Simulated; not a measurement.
PbO: response to strain

Consider PbO (space group P4/nmm, No. 129).

```cif
data_O2Pb2
_chemical_formula_sum 'Pb2 O2'
_space_group_name_H-M_alt 'P4/nmm :1'
_space_group_IT_number 129
_space_group_name_Hall 'P 4ab 2ab -1ab'
_cell_length_a 3.96959
_cell_length_b 3.96959
_cell_length_c 4.70543
_cell_angle_alpha 90.000
_cell_angle_beta 90.000
_cell_angle_gamma 90.000
loop_
_space_group_symop_operation_xyz
  'x, y, z'
  '-y+1/2, x+1/2, z'
  '-x, -y, z'
  'y+1/2, -x+1/2, z'
  'x+1/2, -y+1/2, -z'
  '-y, -x, -z'
  '-x+1/2, y+1/2, -z'
  'y, x, -z'
  '-x+1/2, -y+1/2, -z'
  'y, -x, -z'
  'x+1/2, y+1/2, -z'
  '-y, x, -z'
  '-x, y, z'
  'y+1/2, x+1/2, z'
  'x, -y, z'
  '-y+1/2, -x+1/2, z'
loop_
_atom_site_label
_atom_site_type_symbol
_atom_site_symmetry_multiplicity
_atom_site_Wyckoff_symbol
_atom_site_fract_x
_atom_site_fract_y
_atom_site_fract_z
_atom_site_occupancy
Pb1 Pb 2 c 0.00000 0.50000 0.25064 1
O1 O 2 a 0.00000 0.00000 0.00000 1
```

Strains are applied to the cell and any free atomic positions relax.

The values are results of plane-wave PAW DFT at the PBEsol-D3(BJ) level (unnamed code 420 eV), no spin-orbit coupling, not measurements.

Notes on the quantities. pressure: mean of the normal stresses, compression positive.

| variant | largest internal atomic displacement | shortest interatomic distance | smallest direct gap | pressure | band gap |
|---|---|---|---|---|---|
| base | – | 2.309 Å | 1.97 eV | 0.00 GPa | 0.90 eV |
| isotropic strain +0.60 % | 0.014 Å | 2.315 Å | 2.04 eV | … | 0.99 eV |
| isotropic strain +1.20 % | 0.028 Å | 2.322 Å | 2.10 eV | -1.64 GPa | 1.09 eV |
| isotropic strain +1.80 % | … | 2.329 Å | 2.16 eV | -2.33 GPa | 1.18 eV |
| isotropic strain +2.40 % | 0.058 Å | 2.335 Å | 2.09 eV | -2.95 GPa | 1.26 eV |
| isotropic strain +3.00 % | 0.073 Å | 2.342 Å | … | -3.50 GPa | … |

What belongs in the blanks?


- isotropic strain +0.60 %, pressure: -0.85 GPa
- isotropic strain +1.80 %, largest internal atomic displacement: 0.043 Å
- isotropic strain +3.00 %, smallest direct gap: 2.01 eV
- isotropic strain +3.00 %, band gap: 1.34 eV

Spin-orbit coupling, missing from the scalar runs, can matter with Pb. No phonon test of stability was made.
